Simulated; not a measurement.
Worked calculations on one periodic cell of amorphous Hf$_{18}$O$_{37}$Ba: Hf18O37Ba, 56 atoms, volume 739.2 Å³, made by a melt-quench on the CHGNet potential and relaxed with DFT. O atoms were pushed apart under 1.9 Å during the dynamics, to hinder bonds among them. It is a model cell: composition and starting density were chosen by hand, and all elements were melted together. Cycles of charging were run to anneal it. The numbers are results of PBE, scalar-relativistic without spin-orbit coupling (plane waves to 420 eV, PAW), not measurements. Sampling: a 2×2×2 Γ-centred mesh; Fermi-Dirac width 0.02 eV; no spin polarisation. Its volume was held where the quench left it, its shape was free, and it stands at a mean pressure of 3.8 GPa with stress components up to 3.9 GPa; the relaxation ran on the zone centre alone. Its density stayed at the set 8.855 g/cm³. The cell is small and was quenched far faster than a real film, so it is one sample of the glass.

Four energies for an added electron at PBE on the zone centre alone (charged cells in a uniform background, spin-polarised): neutral at the neutral geometry -310021.084 eV; charged at the neutral geometry -310005.155 eV; charged and relaxed -310005.688 eV; neutral at the charged geometry -310019.920 eV.

Question: Find the two relaxation energies and their sum, the reorganisation energy.

Answer: On charging: -310005.155 − (-310005.688) = 0.533 eV. On discharging: -310019.920 − (-310021.084) = 1.164 eV. The sum is 1.697 eV. The carrier's level spreads over 9 of the 56 atoms' worth, so it counts as partly localised, most on one Hf atom with neighbours O 1.99 Å, O 2.06 Å, O 2.10 Å, O 2.11 Å, O 2.16 Å, O 2.24 Å (neutral geometry). The values are uncorrected: the image energy of a point charge in this cell, 2.84 × 14.40 / (2 × 9.0) = 2.3 eV before screening, is screened by electrons alone at the fixed geometry and by ions too after relaxing, and the carrier can be spread before it relaxes, so the relaxation energy on charging can be off by up to that value times 1/ε∞, some tenths of an eV. The one on discharging compares two neutral cells and holds no image energy. PBE's self-interaction favours spread-out carriers, so a hybrid can localise more.

Four energies for a hole at PBE on the zone centre alone (charged cells in a uniform background, spin-polarised): neutral at the neutral geometry -310021.084 eV; charged at the neutral geometry -310032.758 eV; charged and relaxed -310033.054 eV; neutral at the charged geometry -310020.022 eV.

Question: Find the two relaxation energies and their sum, the reorganisation energy.

Answer: On charging: -310032.758 − (-310033.054) = 0.296 eV. On discharging: -310020.022 − (-310021.084) = 1.062 eV. The sum is 1.358 eV. The carrier's level spreads over 3 of the 56 atoms' worth, so it counts as localised, most on one O atom with neighbours Hf 1.97 Å, Hf 2.15 Å, Ba 2.63 Å (neutral geometry). The values are uncorrected: the image energy of a point charge in this cell, 2.84 × 14.40 / (2 × 9.0) = 2.3 eV before screening, is screened by electrons alone at the fixed geometry and by ions too after relaxing, and the carrier can be spread before it relaxes, so the relaxation energy on charging can be off by up to that value times 1/ε∞, some tenths of an eV. The one on discharging compares two neutral cells and holds no image energy. PBE's self-interaction favours spread-out carriers, so a hybrid can localise more.
